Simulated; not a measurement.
## MoSe2: holes 2.0×10^21 cm⁻³

Base system: MoSe₂ (space group P6_3/mmc, No. 194; a = 3.305 Å, c = 13.091 Å; layered, stacked along the Cartesian z axis).

Modification: hole doping at 2.0×10^21 cm⁻³ (0.248 per cell), with a uniform compensating background at fixed cell and a 300 K Fermi–Dirac width.

Level of theory: r2SCAN+rVV10/PAW, without spin-orbit coupling, earlier PAW set. k-mesh 16×16×4 (Γ-centred); smearing 0.0259 eV (Fermi–Dirac).

```csv
quantity,base,changed,shift
gap between the host's bands,0.99 eV,1.00 eV,+0.019 eV
gap character,"indirect, Γ → k = (0.188, 0.188, 0) in the run's primitive reciprocal basis","indirect, Γ → k = (0.188, 0.188, 0) in the run's primitive reciprocal basis",–
Fermi level relative to the doped band's edge (positive inside the band; to 0.05 eV),–,+0.45 eV,–
```

Final structure:

```
MoSe2
1.0
    3.30492     0.00000     0.00000
   -1.65246     2.86214     0.00000
    0.00000     0.00000    13.09141
Mo Se
2 4
Cartesian
  0.00000   1.90809   3.27285
  1.65246   0.95405   9.81856
  0.00000   1.90809   8.16480
  1.65246   0.95405   1.61910
  1.65246   0.95405   4.92661
  0.00000   1.90809  11.47231
```
Cell charge +0.247667.

Cost of the whole job for the changed cell (relaxation, final SCF and bands): roughly 8 core-minutes.

Charged cell with a jellium background: band edges are those of the host's band count, energies are not comparable with the neutral cell, and many-body gap narrowing is missing. Stability against distortions was not tested.
